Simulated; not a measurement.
The reference is SiC (space group Pnma, No. 62; a = 5.8141 Å, b = 3.1251 Å, c = 5.1891 Å).

Levels (PAW): PBEsol (420 eV, scalar-relativistic without spin-orbit coupling); HSE06 (420 eV, no spin-orbit coupling).

Its gap is 2.49 eV with PBEsol and 3.57 eV with HSE06.

One thing is altered: a hydrostatic pressure of 10 GPa.

With PBEsol the gap becomes 2.70 eV.

Task: If the HSE06 correction stayed the same, what would the HSE06 gap be, and what does the HSE06 run give?

Result: A rigid correction of +1.08 eV gives 3.78 eV. The HSE06 run gives 3.76 eV, so the two effects add to within 0.03 eV.

Single-point levels were not relaxed again; they use the geometry named. HSE06 was sampled on its mesh, a few special points and the semilocal edge points, so its gap is an upper bound. No symmetry-breaking start was tried, so stability is untested. The base is a generated model structure; SiC need not exist in this form. This is not the ambient-pressure structure of SiC.
